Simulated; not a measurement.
Given:

```yaml
crystal:
  lattice:
    - [4.58771, 0.00000, 0.00000]
    - [2.29386, 3.97308, 0.00000]
    - [2.29386, -1.32436, 3.62576]
  atoms:
    - { symbol: K, position: [0.00000, 0.00000, 0.00000] }
    - { symbol: Cl, position: [0.00000, 0.50000, 0.50000] }
```

No spin polarisation.

Calculations: unnamed code, PBE, PAW, cutoff 420 eV, no spin-orbit coupling. k-mesh 9×9×9 (Γ-centred); smearing 0.05 eV (Fermi–Dirac).

Task: Predict the electron mass, valence-band top at Γ and in-plane stress.

Result: Electron mass: 0.46 mₑ (at Γ)
Valence-band top at Γ (three highest levels, from the VBM): 0.00, -0.06, -0.06 eV
Mean in-plane stress (compression positive): -0.4 GPa

The levels and masses belong to the bands next to the band gap. The cells carry an imposed strain or load. Effective masses come from finite differences of ±0.01 Å⁻¹. No phonon test of stability was made. The cell was made from KCl in the rock salt structure (space group Fm-3m, No. 225) by this change: biaxial strain +1.67 %, plane normal [111], relaxed out of plane.
